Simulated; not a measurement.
Starting geometry of a relaxation of a model of amorphous Si28C16N28 on hcp Ru (0001), as a machine-learned potential (CHGNet) left it. It is a model cell: composition and starting density were chosen by hand.

```xyz
120
Lattice="8.1642 0.0000 0.0000 0.0000 9.4272 0.0000 0.0000 0.0000 21.6605" Properties=species:S:1:pos:R:3 pbc="T T T"
Ru     1.2275     0.4780    21.6115
Ru     8.0039     2.9473    21.5741
Ru     1.2118     5.3548     0.0324
Ru     7.9914     7.6357     0.0994
Ru     3.9618     0.5480    21.6196
Ru     2.7190     2.9675    21.5821
Ru     3.8633     5.3733    21.6318
Ru     2.5774     7.6841     0.4073
Ru     6.6254     0.4986    21.6140
Ru     5.3484     2.9669     0.1958
Ru     6.6492     5.2932     0.4113
Ru     5.2693     7.6645     0.2307
Ru     7.9718     1.4148     2.2081
Ru     1.1676     3.8025     2.3456
Ru     0.0159     6.1550     2.4617
Ru     1.1506     8.4824     2.4449
Ru     2.6860     1.3532     2.2345
Ru     3.9973     3.9062     2.2724
Ru     2.5975     6.0333     2.5099
Ru     3.9627     8.5500     2.4402
Ru     5.2697     1.3641     2.2643
Ru     6.7487     3.7147     2.4833
Ru     5.3275     6.2057     2.5955
Ru     6.6820     8.4722     2.4015
Ru     1.2033     0.6877     4.3533
Ru     8.0503     3.0380     4.9990
Ru     1.3702     5.3968     4.9716
Ru     7.9705     7.7165     4.5941
Ru     3.8049     0.7402     4.7091
Ru     2.6206     3.0494     4.2693
Ru     4.1190     5.4633     4.7259
Ru     2.7479     7.6562     4.5054
Ru     6.7484     0.7289     4.4146
Ru     5.2756     3.0718     4.3819
Ru     6.8169     5.4312     4.5444
Ru     5.3387     8.0425     4.7026
Ru     7.5324     2.1468     7.9572
Ru     1.0993     4.1250     7.8487
Ru     8.1139     6.3832     6.9879
Ru     1.3897     8.5222     6.4882
Ru     1.7660     1.7089     6.7270
Ru     3.5774     3.6976     6.6970
Ru     2.8030     6.3844     7.1535
Ru     4.0007     8.8123     7.0864
Ru     5.5115     1.6188     6.5245
Ru     6.2799     4.1467     6.7196
Ru     5.5781     6.6197     6.7982
Ru     6.9267     8.9435     7.0229
Si     5.5182     5.3819    19.9523
Si     3.6546     7.3200    20.0261
Si     4.1886     2.2230    19.7204
Si     6.5707     8.1406    19.8231
Si     5.7168     2.5001    12.6189
Si     0.3196     2.4800    11.7233
Si     4.1105     0.0351    12.7465
Si     0.8986     7.0234    19.7972
Si     1.2736     6.8355     8.9187
Si     3.2546     2.0805    10.8896
Si     4.0739     0.6697    17.2059
Si     3.7142     1.5967     8.0365
Si     2.0984     2.3273    15.8117
Si     2.5719     4.5031    19.7671
Si     5.7933     8.2685     8.9244
Si     6.8933     0.3788    11.8626
Si     2.7759     7.6198    13.5812
Si     1.3307     5.8609    11.8671
Si     1.6536     8.9356    11.2815
Si     1.0735     5.1014    17.0010
Si     2.1030     0.1734    19.4471
Si     5.6907     7.1543    11.9227
Si     3.8311     3.6774    17.0100
Si     7.1990     4.9901     8.7497
Si     5.9619     2.6836     9.5540
Si     4.5561     5.0499     8.3740
Si     0.6331     0.2246     8.4280
Si     7.8480     4.6723    19.9623
C      1.5434     0.7802    13.6322
C      1.4792     5.3521    10.1246
C      6.4476     9.0910    18.1516
C      4.0612     3.1156    12.2445
C      7.7645     3.8781    12.8710
C      6.6474     2.0443    20.4007
C      6.4219     4.6889    16.5697
C      4.3105     7.1530     8.3107
C      0.5850     0.6754    12.3768
C      1.6116     3.6042     5.9248
C      1.2965     2.1825     1.0742
C      1.5284     3.9810     9.7537
C      1.1626     1.3834    17.1028
C      3.3899     4.1930    12.6443
C      7.8603     5.3220    12.5488
C      1.7289     6.5603    16.0513
N      5.6161     0.8096    13.0372
N      6.7718     2.0664    11.1415
N      1.6526     2.8963    10.6318
N      6.7773     3.4091    13.5671
N      5.2123     4.5355    16.5332
N      2.6637     9.3708    13.8352
N      5.9278     2.2588    19.3617
N      3.6027     0.8163    18.8386
N      3.6717     3.6646    18.7264
N      3.8063     2.0564    16.2553
N      5.8068     0.1548    17.2588
N      2.3036     6.9773    15.0864
N      4.4370     7.7139    12.9834
N      2.2539     7.8694    19.0700
N      6.2828     8.4431    10.8874
N      7.6212     4.8668    16.4962
N      4.3325     2.0940     9.5825
N      6.8310     6.0868    12.5196
N      1.4282     1.8575    14.3315
N      1.0935     8.4821     9.7352
N      2.2020     3.9677    16.3669
N      5.2366     6.9886    19.2450
N      5.7711     4.4868     9.6650
N      0.9103     0.7722    18.0957
N      3.1987     0.3777    11.2724
N      1.7185     7.4713    12.2269
N      2.6057     5.1067    12.8438
N      1.1151     5.2565    18.7800
```

All values below come from PBE, scalar-relativistic without spin-orbit coupling (plane waves to 420 eV, PAW). Sampling: a 2×2×1 Γ-centred mesh; Fermi-Dirac width 0.1 eV; no spin polarisation. The cell may change along c alone.

Cut-offs for bonds: Ru-Ru 3.21 Å, Ru-Si 2.83 Å, Ru-C 2.44 Å, Ru-N 2.39 Å, Si-Si 2.60 Å, Si-C 2.19 Å, Si-N 2.26 Å, C-C 1.78 Å, C-N 1.66 Å, N-N 1.70 Å. Two cations that share two anions don't count as bonded, nor two that share one unless they lie closer than Ru-Ru 3.12 Å, Ru-Si 2.75 Å, Ru-C 2.38 Å, Si-Si 2.38 Å, Si-C 2.00 Å, C-C 1.63 Å.

**Question.** What does the relaxation do?

**Answer.** The energy falls by 63 meV/atom in 46 steps, and the largest force component goes from 2.32 to 0.013 eV/Å. The calculation finished and met its thresholds. The volume changes by -0.5 %, to 1659.4 Å³ (the energy change holds a step of up to some meV/atom where a fresh plane-wave basis is taken at the new cell). Stress components of up to 1.5 GPa stay. Mean coordination at one set of cut-offs (metal atoms count anions alone where O, N, F or Cl are present; crystal and film together): Ru 0.00 to 0.04, Si 4.32 to 4.32, C 3.31 to 3.38, N 2.71 to 2.79.

**Question.** Which 12 atoms move most, and how (Å, apart from the cell's own change and a common shift)?

**Answer.** 
```
atom     dx     dy     dz
----  -----  -----  -----
Ru37   0.63   0.62   0.44
Ru38   0.94   0.26  -0.11
C78   -0.87   0.19  -0.15
Si50   0.72  -0.32  -0.01
N114   0.50  -0.53  -0.26
Ru45   0.61  -0.01   0.45
Ru42   0.75  -0.01  -0.01
N99   -0.10   0.54   0.44
N106   0.60  -0.22   0.25
Ru46   0.61  -0.18  -0.11
Si66  -0.62   0.12  -0.11
Si49   0.41  -0.48  -0.04
```
